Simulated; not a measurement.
SnSe (Cmcm, No. 63, 4 atoms in the cell; start mp-2168; a measured phase of this formula has another space group)

Level of theory: LDA (plane waves, PAW).

Run with plane-wave cutoff 520 eV, 8×8×8 k mesh, Fermi–Dirac smearing 0.01 eV, scalar-relativistic PAW data made under PBE.

Cell (relaxed at this level):

```yaml
crystal:
  lattice:
    - [2.08862, -5.70315, 0.00000]
    - [2.08862, 5.70315, 0.00000]
    - [0.00000, 0.00000, 4.16069]
  atoms:
    - { symbol: Sn, position: [0.12197, 0.87803, 0.25000] }
    - { symbol: Sn, position: [0.87803, 0.12197, 0.75000] }
    - { symbol: Se, position: [0.35892, 0.64108, 0.25000] }
    - { symbol: Se, position: [0.64108, 0.35892, 0.75000] }
```

```
Quantity                                      Result
-------------------------------------------  -------
band gap                                     0.10 eV
smallest direct gap on the k points sampled  0.56 eV
direct gap at Γ                              4.05 eV
```

Spin–orbit coupling is not included.

Computed values are for the static lattice.

Cost on a shared machine: roughly 25 core-seconds.

A start named mp-… is a Materials Project structure, which need not be a measured phase.
